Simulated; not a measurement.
Consider NbP (space group I4_1md, No. 109; a = 3.3469 Å, c = 11.4300 Å; relaxed with 0.1 eV smearing). Axes: x, y, z lie along a, b, c of the conventional cell.

Computed with plane-wave PAW DFT at the PBE level (unnamed code 420 eV), no spin-orbit coupling.

Strains are applied to the cell and any free atomic positions relax; under biaxial strain the out-of-plane vector relaxes too.

One change was made to it. Results:

```tsv
quantity	base	after
band gap	zero	zero
pressure (mean of the normal stresses, compression positive)	0.0 GPa	-2.1 GPa
energy relative to the base (free energy F)	0 meV/atom	+2.9 meV/atom
```

Q: Name the change that was made.
(A) biaxial strain +0.89 %, plane normal [001], relaxed out of plane
(B) isotropic strain +3.10 %
(C) isotropic strain +1.83 %

A: A, biaxial strain +0.89 %, plane normal [001], relaxed out of plane. For comparison, the energy relative to the base in the other runs: isotropic strain +1.83 % gives +27 meV/atom; isotropic strain +3.10 % gives +74 meV/atom.

Stability against distortions was not tested. The final runs are not spin-polarised. NbP is a known (Weyl) semimetal, so the zero gap of the base is a property of the material.
